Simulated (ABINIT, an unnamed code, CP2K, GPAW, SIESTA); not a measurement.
## Code comparison for RbNO3 (R32, 5 atoms in the cell)

Band-structure calculation.

```
RbNO3
1.0
    3.11148     1.79641     3.11782
   -3.11148     1.79641     3.11782
    0.00000    -3.59282     3.11782
Rb N O
1 1 3
Direct
  0.50000   0.50000   0.50000
  0.00000   0.00000   0.00000
  0.00000   0.79343   0.20657
  0.20657   0.00000   0.79343
  0.79343   0.20657   0.00000
```

Shared settings, as the unnamed code writes them: kpoints.mp_grid.grid = 5 5 5; scf.occupations.method = fixed. Potentials and cutoffs stand in the table.

```
code                                                                                                                            model  gap along the path (eV)  smallest direct gap (eV)       cutoff
------  -----------------------------------------------------------------------------------------------------------------------------  -----------------------  ------------------------  -----------
SIESTA  GGA PBEsol, numerical atomic orbitals TZP, PseudoDojo PBEsol standard norm-conserving potentials (rewritten from UPF to PSML)                     2.80                      3.00  grid 350 Ry
CP2K                                                       PBEsol, GPW, DZVP-MOLOPT-SR-GTH basis, GTH-PBE potentials (GTH_POTENTIALS)                     2.89                      3.04  grid 500 Ry
GPAW                                                                            PBEsol, GPAW PAW datasets PBEsol (made by gpaw-setup)                     2.91                      3.06       900 eV
unnamed                                                                                               PBEsol, PAW files made with PBE                     3.04                      3.15       420 eV
ABINIT                                                 PBEsol, norm-conserving pseudopotentials (PseudoDojo nc-sr-04 PBEsol standard)                     3.00                      3.11        84 Ry
```

The spread over the programs that give each value: gap along the path within 0.24 eV; smallest direct gap within 0.15 eV.

SIESTA and CP2K use small atom-centred bases, whose incompleteness enters pressures, forces and empty levels differently from a plane-wave cutoff.

The programs did not sample the band path at the same k-points, so part of the spread in both columns comes from sampling and not from the codes. On the 5 5 5 mesh, GPAW and the unnamed code give nearly the same gap (2.96 and 2.97 eV). The unnamed code's gap along the path is larger than that, so its path misses the band edges.

The starting cell comes from a database of computed structures (which also holds hypothetical and non-ambient phases and stackings), without a prior relaxation at this level. Its lattice was rescaled by a random factor within 2.5 % of one.

Left out of this page: Quantum ESPRESSO (not drawn, or without a comparable value).

Keys are those of the unnamed code.
